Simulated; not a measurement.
Partial pair distribution functions of a relaxed model of amorphous alumina (Al96O144), broadened by 0.06 Å; density 3.04 g/cm³. Level of theory: PBE, scalar-relativistic without spin-orbit coupling (plane waves to 420 eV, PAW).

It comes from a melt-quench run on a machine-learned potential (CHGNet), relaxed afterwards by DFT. O atoms were pushed apart under 1.9 Å during the dynamics, to hinder bonds among them. The hot cell started wider than the set density and was brought back towards it in steps. It is the lowest in DFT energy of 8 quenches. It is a model cell: composition and starting density were chosen by hand, and all elements were melted together. No dispersion term was used. Its density started from a set value of 2.99 and ended at 3.04 g/cm³. Cooling (nominally 380 K/ps over its main leg) ran many orders faster than in experiment, which tends to leave more defects and strain. One small periodic cell is one sample of the glass; other quenches scatter about these values. Volume and shape were free in the relaxation.

| r (Å) | g Al-O | g Al-Al | g O-O |
|---|---|---|---|
| 1.50 | 0.00 | 0.00 | 0.00 |
| 1.60 | 0.25 | 0.00 | 0.00 |
| 1.70 | 3.29 | 0.00 | 0.00 |
| 1.80 | 8.56 | 0.00 | 0.00 |
| 1.90 | 5.31 | 0.00 | 0.00 |
| 2.00 | 1.63 | 0.00 | 0.00 |
| 2.10 | 0.46 | 0.00 | 0.00 |
| 2.20 | 0.17 | 0.00 | 0.00 |
| 2.30 | 0.08 | 0.00 | 0.04 |
| 2.40 | 0.05 | 0.02 | 0.47 |
| 2.50 | 0.11 | 0.21 | 1.38 |
| 2.60 | 0.18 | 0.51 | 1.91 |
| 2.70 | 0.17 | 0.99 | 2.64 |
| 2.80 | 0.22 | 1.36 | 3.16 |
| 2.90 | 0.31 | 1.68 | 2.79 |
| 3.00 | 0.39 | 2.23 | 2.19 |
| 3.10 | 0.53 | 2.70 | 1.52 |
| 3.20 | 0.66 | 2.77 | 1.19 |
| 3.30 | 0.74 | 2.30 | 0.73 |
| 3.40 | 0.99 | 1.87 | 0.52 |
| 3.50 | 1.16 | 1.26 | 0.57 |
| 3.60 | 1.24 | 0.59 | 0.61 |
| 3.70 | 1.27 | 0.51 | 0.70 |
| 3.80 | 1.24 | 0.47 | 0.63 |
| 3.90 | 1.30 | 0.51 | 0.60 |
| 4.00 | 1.33 | 0.58 | 0.51 |
| 4.10 | 1.53 | 0.45 | 0.52 |
| 4.20 | 1.57 | 0.56 | 0.52 |
| 4.30 | 1.44 | 0.71 | 0.53 |
| 4.40 | 1.37 | 0.83 | 0.73 |
| 4.50 | 1.40 | 1.01 | 0.86 |
| 4.60 | 1.13 | 0.93 | 0.91 |
| 4.70 | 1.01 | 0.90 | 1.12 |
| 4.80 | 0.90 | 0.79 | 1.24 |
| 4.90 | 0.68 | 0.82 | 1.28 |
| 5.00 | 0.61 | 1.03 | 1.43 |
| 5.10 | 0.63 | 1.01 | 1.40 |
| 5.20 | 0.63 | 1.24 | 1.43 |
| 5.30 | 0.68 | 1.39 | 1.41 |
| 5.40 | 0.63 | 1.24 | 1.34 |
| 5.50 | 0.73 | 1.22 | 1.19 |
| 5.60 | 0.85 | 1.17 | 1.12 |
| 5.70 | 0.90 | 1.22 | 1.06 |
| 5.80 | 0.95 | 1.08 | 0.97 |
| 5.90 | 1.03 | 1.01 | 0.80 |
| 6.00 | 1.08 | 0.98 | 0.70 |

Within 2.32 Å each Al has 4.52 O neighbours on average.
